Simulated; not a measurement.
Start from LiCl in the rock salt structure (space group Fm-3m, No. 225; a = 5.1504 Å). Axes: x, y, z lie along the cube axes.

Calculations: PBE, without spin-orbit coupling.

Before the change:

| Property | Result |
|---|---|
| Valley order | Γ 6.26 eV; L along ⟨111⟩ 6.73 eV |

It is then changed as follows: the cell is stretched by 2.50 % along z with no lateral relaxation, atoms relaxed at fixed cell.

Problem. Predict the new hole mass.

Solution. The hole mass amounts to 0.65 mₑ along z, 2.0 mₑ across (at Γ).

Problem. Estimate the effect on the valley order.

Solution. The valley order (the lowest conduction-band minima on the path, energy above the VBM, named in the base's zone) becomes Γ 6.08 eV; L along [1-11] 6.66 eV (base: Γ 6.26 eV; L along ⟨111⟩ 6.73 eV).

Problem. Predict the new stress.

Solution. The stress (xx, yy, zz, yz, xz, xy; compression positive) comes out as (-0.51, -0.51, -1.10, 0.00, 0.00, 0.00) GPa.

Problem. How does this affect the valence-band top at Γ?

Solution. The valence-band top at Γ (three highest levels, from the VBM) comes out as 0.00, -0.06, -0.06 eV.

The levels and masses belong to the bands next to the band gap. The cells carry an imposed strain or load. Effective masses come from finite differences of ±0.01 Å⁻¹. Stability against distortions was not tested.
